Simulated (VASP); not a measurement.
## BaHfO3: band gap against strain

BaHfO3 (cubic perovskite, Pm-3m, 14.833 Å³/atom and stress up to 0.20 GPa in the relaxed cell, cube axes along x, y and z) under an equal strain ε along x and y, with z held. PBE in VASP (plane waves, PAW), 600 eV, 8×8×8 Γ-centred mesh, Gaussian smearing 0.05 eV; ions are relaxed, or left where forces stay under 0.02 eV/Å, within the symmetry of each cell. Gaps are the smallest on the run's k-mesh, which can miss an edge that lies off it, without spin-orbit coupling; in all rows the valence edge lies at about 1.3 Å⁻¹ from Γ and the conduction edge at Γ.

Here s stands for strain and Eg for gap.

```csv
strain (%),gap (eV)
0.00,3.54
0.50,3.50
1.00,3.46
1.50,3.42
2.00,?
```

Q: Using a straight line, estimate the missing Eg at s = 2.00 from the other rows, showing the fit.

A: Means: s 0.75000, Eg 3.480. About the means, the sum of products is -0.10000 and the sum of squares of s is 1.2500; the slope is their ratio. Least squares gives Eg = 3.540 - 0.0800·s. Residuals (row less fit): 0.000, 0.000, 0.000, 0.000; standard error 0.000 (degrees of freedom: 2). Over these rows the gap moves by about -8.0 eV per unit strain. At the withheld row, Eg = 3.540 - 0.0800 × 2.0 = 3.380 eV. The calculation gives 3.38 eV, which the fit meets to the printed digits. The row lies outside the fitted rows, so this is an extrapolation. The scatter of the fitted rows lies at the last printed digit.

The primitive cell can neither tilt nor turn polar against its symmetry, as such crystals can under strain. Spin-orbit coupling is left out, which can shift this property for BaHfO3. Rows are the converged runs of the series near zero and its far end, less any whose ions stayed unrelaxed beside relaxed ones; series whose fitted rows scatter by over a few per cent of the range, as at a crossing or softening among them, aren't shown in this form. Most that stay on the fit to the last digits aren't either.
